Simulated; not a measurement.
# A computed series for BP: response to strain

The reference is BP in the zinc blende structure (space group F-43m, No. 216; a = 4.5483 Å). Axes: x, y, z lie along the cube axes.

Strains are applied to the cell and any free atomic positions relax; under biaxial strain the out-of-plane vector relaxes too.

Computed with PBE/PAW, scalar-relativistic without spin-orbit coupling, earlier PAW set.

Candidates:
(a) tensor shear ε_yz = −3.66 %
(b) biaxial strain −1.76 %, plane normal [111], relaxed out of plane
(c) uniaxial strain ε_zz = +1.29 %

Before the change:

Smallest direct gap: 3.39 eV

Question: Order them by smallest direct gap, lowest first.

Answer: (a) tensor shear ε_yz = −3.66 % (2.48 eV), (b) biaxial strain −1.76 %, plane normal [111], relaxed out of plane (3.12 eV), (c) uniaxial strain ε_zz = +1.29 % (3.31 eV)

Whether these cells are dynamically stable was not tested.
